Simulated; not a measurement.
The reference is AlN in the zinc blende structure (space group F-43m, No. 216).

```xyz
2
Lattice="0.0000 2.2016 2.2016 2.2016 0.0000 2.2016 2.2016 2.2016 0.0000" Properties=species:S:1:pos:R:3 pbc="T T T"
Al     0.0000     0.0000     0.0000
N      1.1008     1.1008     1.1008
```

Cartesian axes are those of the cell as printed.

Calculations: PBE, scalar-relativistic without spin-orbit coupling.

For the base:

```
Item                                        Result
-----------------------------  -------------------
Shortest interatomic distance              1.907 Å
Valence-band top at Γ          0.00, 0.00, 0.00 eV
```

One thing is altered: biaxial strain −0.83 %, plane normal [111], relaxed out of plane (Cartesian); in-plane vectors clamped, the third vector and the atoms free.

Q: How does this affect the ratio −ε⊥/ε∥, shortest interatomic distance and valence-band top at Γ?

A: The ratio −ε⊥/ε∥ comes out as 0.35; the shortest interatomic distance drops by 0.011 Å to 1.896 Å; the valence-band top at Γ (three highest levels, from the VBM) changes from 0.00, 0.00, 0.00 eV to 0.00, 0.00, -0.10 eV.

The levels and masses belong to the bands next to the band gap. No phonon test of stability was made. This is not the structure that AlN has at room temperature and ambient pressure.
